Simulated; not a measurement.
A 16-atom cell of (Ru,Mo) started in the hexagonal close-packed structure, site fractions Ru 0.750, Mo 0.250, short-range order -0.06 in the first shell of the mixed sites (0 is random, a negative value favours unlike neighbours), space group P1 at the end. The mixed sublattice has 16 sites.

The mixing enthalpy is taken against end members started in the hexagonal close-packed type and relaxed in a 16-atom cell on the same mesh. Ru stayed hexagonal close-packed, but Mo relaxed away from it to an orthorhombic structure (Cmcm), which isn't its stable body-centred cubic form. The mixing enthalpy and Ω therefore also hold the energy difference between this structure and hexagonal close-packed Mo, and don't describe mixing within one lattice type alone.

Level of theory: r2SCAN (plane waves to 500 eV, PAW). Spin–orbit coupling is left out; the runs are not spin-polarised. Its k-point mesh 6×6×6, Fermi–Dirac width 0.05 eV.

```
cell   energy at zero smearing (eV)
-----  ----------------------------
Ru                       -94251.282
Mo                       -79475.047
MoRu3                    -90558.951
```

### Question
Work out the mixing enthalpy per mixed site and the interaction parameter Ω of a regular solution.

### Answer
With x = 4/16 of the second end member, ΔH = [-90558.951 − 12/16 × (-94251.282) − 4/16 × (-79475.047)] / 16 = -108 meV against the separate end members. Ω = ΔH / x(1 − x) = -576 meV.
